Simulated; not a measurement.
Surface: C(100) 2x1 dimer surface, 2 rows of 3 dimers, 6 layers, bottom layer H-capped and fixed; cell 10.1 x 7.5 Å; about 4 Å thick over the host's atoms, 24 atoms held. Method: PBE-D3(BJ) (plane waves to 420 eV, PAW). k mesh 1 x 2 x 1. Some slab states were started with spin and the others were run without it. Slab thickness, cell and mesh are as stated and are not converged limits. No zero-point or entropy terms are included. Each state was relaxed from one prepared geometry.

One AlH3 a cell is brought to C(100)-2x1. Relaxed result near the molecule:

| atom | x (Å) | y (Å) | z (Å) |
|---|---|---|---|
| C(1) | 2.580 | 0.639 | 6.263 |
| C(3) | 3.065 | 1.902 | 5.576 |
| C(14) | 1.069 | 3.145 | 6.282 |
| C(15) | 2.674 | 3.147 | 6.400 |
| C(17) | 3.060 | 4.388 | 5.576 |
| C(29) | 2.579 | 5.653 | 6.261 |
| C(42) | 6.166 | 0.645 | 6.366 |
| C(43) | 7.633 | 0.637 | 6.194 |
| C(44) | 5.758 | 1.894 | 5.533 |
| C(56) | 6.135 | 3.118 | 6.416 |
| C(57) | 7.686 | 3.136 | 6.254 |
| Al(a0) | 5.719 | 1.911 | 8.067 |
| H(a1) | 6.767 | 1.904 | 9.265 |
| H(a2) | 3.074 | 3.130 | 7.418 |
| H(a3) | 4.154 | 1.654 | 8.317 |

Task: What is the energy change on arrival against the free AlH3 and the slab before, and how much of it is dispersion?

Result: -3.21 eV (negative: bound); the D3 term gives -0.38 eV of it. Bonds to the surface: C(15)-H(a2) 1.09 Å, C(42)-Al(a0) 2.17 Å, C(56)-Al(a0) 2.09 Å. A bond of the molecule or of the site has already stretched, broken or formed on arrival.

Here AlH3 is the monomer.
